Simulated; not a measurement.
This input is the reference run, SnO in the litharge type structure (space group P4/nmm, No. 129; layered, stacked along the Cartesian z axis), computed with DFT with PBE-D3(BJ), PAW potentials and a 420 eV plane-wave cutoff, without spin-orbit coupling:

Input:
```yaml
crystal:
  lattice:
    - [3.8370953737, 0, 0]
    - [0, 3.8370953737, 0]
    - [0, 0, 4.7586133386]
  atoms:
    - { symbol: Sn, position: [0.5, 0, 0.243439237] }
    - { symbol: Sn, position: [0, 0.5, 0.756560763] }
    - { symbol: O, position: [0, 0, 0] }
    - { symbol: O, position: [0.5, 0.5, 0] }
basis: { ecutwfc: 420, ecutrho_ratio: 4, xc_grid: 2, fft_grid_basis: typed }
kpoints: { mp_grid: { grid: [12, 12, 10] } }
hamiltonian:
  xc: pbe
  dispersion: d3bj
  pseudopotentials: { kind: paw }
scf: { occupations: { method: fermi_dirac, width: 0.05 }, convergence: { dr2_threshold: 0.0000000004 } }
output: { forces: true, stress: true }
```

Task: Write the input for this change: uniaxial strain ε_yy = −0.77 %, all other strain components held at zero; the atoms relax in the strained cell.

Result: 
Input:
```yaml
crystal:
  lattice:
    - [3.8370953737, 0, 0]
    - [0, 3.8075497393, 0]
    - [0, 0, 4.7586133386]
  atoms:
    - { symbol: Sn, position: [0.5, 0, 0.243439237] }
    - { symbol: Sn, position: [0, 0.5, 0.756560763] }
    - { symbol: O, position: [0, 0, 0] }
    - { symbol: O, position: [0.5, 0.5, 0] }
basis: { ecutwfc: 420, ecutrho_ratio: 4, xc_grid: 2, fft_grid_basis: typed }
kpoints: { mp_grid: { grid: [12, 12, 10] } }
hamiltonian:
  xc: pbe
  dispersion: d3bj
  pseudopotentials: { kind: paw }
scf: { occupations: { method: fermi_dirac, width: 0.05 }, convergence: { dr2_threshold: 0.0000000004 } }
relax: { f_tol: 0.005, max_steps: 50 }
output: { forces: true, stress: true }
checkpoint: { write: state.ck, write_every: 1000 }
```
This is the input that was run.

Stability against distortions was not tested. All final runs are without spin polarisation.
